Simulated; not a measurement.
Take GaAs in the zinc blende structure (space group F-43m, No. 216; a = 5.667 Å) as the base.

Modification: every Ga is replaced by Al, then cell and atoms are relaxed.

Levels (PAW): r2SCAN (500 eV, scalar-relativistic without spin-orbit coupling); HSE06 (420 eV, scalar-relativistic without spin-orbit coupling).

The geometry is relaxed with r2SCAN.

| Item | Value |
|---|---|
| r2SCAN lowest conduction level above the VBM at special points | X 1.82 eV; L 2.62 eV; Γ 2.63 eV |

What does HSE06 give at this geometry for the lowest conduction level above the VBM at special points?

The lowest conduction level above the VBM at special points changes from X 1.82 eV; L 2.62 eV; Γ 2.63 eV to X 2.09 eV; L 2.89 eV; Γ 2.87 eV.

Single points use the geometry relaxed with r2SCAN. The hybrid gap comes from the SCF mesh plus the semilocal run's edge points and a few special points and is an upper bound. The levels and masses belong to the bands next to the band gap. Whether these cells are dynamically stable was not tested.
